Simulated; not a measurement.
## (Al,Ga)N alloys, wurtzite start, 16-atom cells

Cells and atoms relaxed. Order is of the mixed sites (0 random, negative unlike neighbours favoured); cells of high symmetry are ordered arrangements. Enthalpies are against end members in the wurtzite type.

Level of theory: PBE (plane waves to 420 eV, PAW). Spin–orbit coupling is left out; PBE gaps are too small against experiment.

| site fractions | space group | order in the first shell | volume (Å³/atom) | mixing enthalpy (meV a site of the first mixed sublattice) | PBE gap (eV) |
|---|---|---|---|---|---|
| (1) Al 0.125, Ga 0.875 | Pm | -0.14 | [?] | 4 | [?] |
| (2) Al 0.375, Ga 0.625 | P1 | -0.07 | 11.33 | 8 | 2.55 |
| (3) Al 0.375, Ga 0.625 | Pm | -0.07 | 11.34 | 13 | 2.47 |
| (4) Al 0.500, Ga 0.500 | P1 | -0.17 | 11.20 | 10 | 2.82 |
| (5) Al 0.500, Ga 0.500 | Pm | 0.00 | 11.19 | 11 | 2.78 |
| (6) Al 0.500, Ga 0.500 | Pna2_1 | -0.33 | 11.19 | 6 | 2.87 |
| (7) Al 0.500, Ga 0.500 | Pca2_1 | 0.00 | 11.19 | 7 | 2.84 |
| (8) Al 0.625, Ga 0.375 | P1 | -0.07 | 11.05 | 8 | 3.11 |
| (9) Al 0.625, Ga 0.375 | Pm | -0.07 | 11.06 | 10 | 3.08 |
| (10) Al 0.625, Ga 0.375 | Pm | -0.24 | 11.06 | 8 | 3.11 |
| (11) Al 0.625, Ga 0.375 | P1 | -0.07 | 11.05 | 8 | 3.11 |
| (12) Al 0.750, Ga 0.250 | Pmc2_1 | -0.11 | 10.92 | 6 | 3.39 |
| (13) Al 0.875, Ga 0.125 | Pm | -0.14 | 10.78 | 4 | 3.70 |

**Question.** Complete the blanks.

**Answer.** 
- (1) Al 0.125, Ga 0.875, volume (Å³/atom): 11.61
- (1) Al 0.125, Ga 0.875, PBE gap (eV): 1.98
